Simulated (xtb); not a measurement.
xtb 6.7.1, GFN2-xTB: N[SiH2]CC[Si](O)(O)O, 19 atoms. The geometry is a generated start, not checked to be a minimum at this level.

```json
{
 "run_flags": "--grad",
 "method": "GFN2-xTB",
 "--acc": "1 (default)",
 "--etemp (K)": "300 (default)",
 "basis_functions": "55",
 "valence_electrons": "50"
}
```

```xyz
19

Si    -2.1511    -0.5663    -0.2269
O     -2.3200    -1.3067     1.2143
O     -3.5312     0.2476    -0.5335
O     -2.0076    -1.7224    -1.3653
C     -0.6417     0.5920    -0.2221
C      0.6661    -0.1258     0.1252
Si     2.1665     1.0315     0.0396
N      3.5417     0.0940     0.4910
H     -1.7992    -2.0843     1.3900
H     -3.9404     0.7260     0.1804
H     -2.3424    -1.5449    -2.2393
H     -0.7941     1.4042     0.4906
H     -0.5333     1.0686    -1.1982
H      0.5742    -0.5567     1.1242
H      0.8036    -0.9643    -0.5581
H      1.9146     2.2113     0.8913
H      2.4421     1.4821    -1.3273
H      3.4950    -0.4906     1.3084
H      4.4574     0.5046     0.4160
```

One run each on 1 thread. Values of broydamp tried: 0.02, 0.05, 0.1, 0.2, 0.4 (default), 0.6, 0.8, 1.

Q: Which value of broydamp needs the fewest SCC iterations, and what happens away from it?

A: Fewest SCC iterations, within one of each other: 0.4 (default) with 13, 0.6 with 12, 0.8 with 13. The count rises to 20 at 0.02. All converge to one solution.

```json
[
 {"broydamp": "0.02", "SCC iterations": "20", "end": "same solution"},
 {"broydamp": "0.05", "SCC iterations": "19", "end": "same solution"},
 {"broydamp": "0.1", "SCC iterations": "17", "end": "same solution"},
 {"broydamp": "0.2", "SCC iterations": "15", "end": "same solution"},
 {"broydamp": "0.4 (default)", "SCC iterations": "13", "end": "same solution"},
 {"broydamp": "0.6", "SCC iterations": "12", "end": "same solution"},
 {"broydamp": "0.8", "SCC iterations": "13", "end": "same solution"},
 {"broydamp": "1", "SCC iterations": "14", "end": "same solution"}
]
```
